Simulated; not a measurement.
NaCl, carrier doping

Base system: NaCl in the rock salt structure (space group Fm-3m, No. 225; a = 5.602 Å).

Carriers are added at fixed cell with a uniform background; the Fermi–Dirac width is that of 300 K.

The values are results of PBEsol (plane waves to 420 eV, PAW, no spin-orbit coupling), not measurements.

Notes on the quantities. Fermi level from band edge: Fermi level relative to the doped band's edge (positive inside the band; to 0.05 eV).

| case | gap between the host's bands | Fermi level from band edge |
|---|---|---|
| undoped | 5.01 eV | – |
| electrons 1.0×10^21 cm⁻³ | 4.96 eV | +0.80 eV |
| electrons 3.0×10^21 cm⁻³ | 4.87 eV | +1.40 eV |
| electrons 7.0×10^21 cm⁻³ | 4.72 eV | +2.05 eV |
| holes 1.0×10^21 cm⁻³ | 5.08 eV | +0.05 eV |
| holes 3.0×10^21 cm⁻³ | 5.23 eV | +0.10 eV |
| holes 7.0×10^21 cm⁻³ | 5.53 eV | +0.15 eV |

Charged cell with a jellium background: band edges are those of the host's band count, energies are not comparable with the neutral cell, and many-body gap narrowing is missing. All runs are without spin polarisation, though holes in the flat Cl 3p bands may favour a magnetic state. Stability against distortions was not tested.

The program is a first-principles code.
